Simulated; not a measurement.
```yaml
crystal:
  lattice:
    - [3.76515, 0.00000, 0.00000]
    - [-1.88257, 3.26071, 0.00000]
    - [0.00000, 0.00000, 39.99978]
  atoms:
    - { symbol: Ga, position: [0.33333, 0.66667, 0.99983] }
    - { symbol: P, position: [0.33333, 0.66667, 0.05916] }
    - { symbol: Ga, position: [0.66667, 0.33333, 0.08050] }
    - { symbol: P, position: [0.66667, 0.33333, 0.14003] }
    - { symbol: Ga, position: [0.33333, 0.66667, 0.16136] }
    - { symbol: P, position: [0.33333, 0.66667, 0.22085] }
    - { symbol: Ga, position: [0.66667, 0.33333, 0.24217] }
    - { symbol: P, position: [0.66667, 0.33333, 0.30167] }
    - { symbol: Ga, position: [0.33333, 0.66667, 0.32300] }
    - { symbol: P, position: [0.33333, 0.66667, 0.38252] }
    - { symbol: Ga, position: [0.66667, 0.33333, 0.40388] }
    - { symbol: P, position: [0.66667, 0.33333, 0.46347] }
    - { symbol: Ga, position: [0.33333, 0.66667, 0.48469] }
    - { symbol: As, position: [0.33333, 0.66667, 0.54641] }
    - { symbol: Ga, position: [0.66667, 0.33333, 0.57064] }
    - { symbol: As, position: [0.66667, 0.33333, 0.63222] }
    - { symbol: Ga, position: [0.33333, 0.66667, 0.65648] }
    - { symbol: As, position: [0.33333, 0.66667, 0.71809] }
    - { symbol: Ga, position: [0.66667, 0.33333, 0.74235] }
    - { symbol: As, position: [0.66667, 0.33333, 0.80396] }
    - { symbol: Ga, position: [0.33333, 0.66667, 0.82822] }
    - { symbol: As, position: [0.33333, 0.66667, 0.88980] }
    - { symbol: Ga, position: [0.66667, 0.33333, 0.91402] }
    - { symbol: As, position: [0.66667, 0.33333, 0.97552] }
```

Levels used, each named beside its values: PBE (plane waves to 420 eV, PAW); r2SCAN (plane waves to 500 eV, PAW); HSE06 (plane waves to 420 eV, PAW); HSE06 with spin-orbit coupling (plane waves to 420 eV, PAW). Geometries and values that name no level are of the first. Values not marked SOC have no spin–orbit coupling; PBE gaps are too small against experiment. Its k-point mesh 12×12×1, Fermi–Dirac width 0.01 eV. HSE06 ran on meshes of its own (6×6×1, 6×6×3); its edges and gaps are taken over the mesh and over extra points off it, mostly where PBE has its edges.

Problem. This cell holds two materials in layers. Name them, and give its gap and band alignment.

Solution. A (0001) superlattice of 6 layers of GaP and 6 of GaAs (both in the wurtzite type), in-plane lattice that of GaP strained by -3 %; the cell holds Ga12P6As6 (GaP and GaAs held in this type, which need not be the stable form). Offsets are the edge of GaAs less that of GaP.
The strain of bulk GaP held on this lattice, in plane and along the normal is -3.00 %, then +1.14 %, the strain of bulk GaAs held on this lattice, in plane and along the normal comes out as -7.02 %, then +2.94 % and the PBE gap of the superlattice over the mesh and listed points off it comes out as 0.41 eV. The HSE06 gap of the superlattice over the mesh and listed points off it is 1.10 eV and the r2SCAN gap of the superlattice over the mesh and listed points off it comes out as 0.74 eV. The HSE06+SOC gap of the superlattice over the mesh and listed points off it comes out as 0.97 eV and the valence offset with the HSE06 line-up is +0.87 eV. The conduction offset with the HSE06 line-up comes out as -0.27 eV. The valence offset (HSE06+SOC) comes out as +0.97 eV and the conduction offset (HSE06+SOC) is -0.27 eV. The alignment (HSE06+SOC) is type I (straddling).
